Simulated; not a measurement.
The reference is AlAs in the zinc blende structure (space group F-43m, No. 216; a = 5.677 Å).

Modification: Ga replaces 25.0 % of the Al, ordered in a cell of 8 atoms (starting symmetry P-4m2) and fully relaxed.

The other end (x = 1) is GaAs in the zinc blende structure (space group F-43m, No. 216): 22.73 Å³/atom, gap 0.97 eV.

Levels (PAW, earlier PAW set): r2SCAN (500 eV, no spin-orbit coupling); HSE06 (420 eV, no spin-orbit coupling).

The geometry is relaxed with r2SCAN.

r2SCAN band gap: 1.79 eV

### Question
Predict the band gap from HSE06.

### Answer
The band gap rises by 0.28 eV, from 1.79 eV to 2.07 eV.

Single points use the geometry relaxed with r2SCAN. HSE06 gaps are upper bounds (no full band path). Each cell is one ordered arrangement of few atoms, which overstates ordering effects compared with a random alloy. Whether these cells are dynamically stable was not tested.
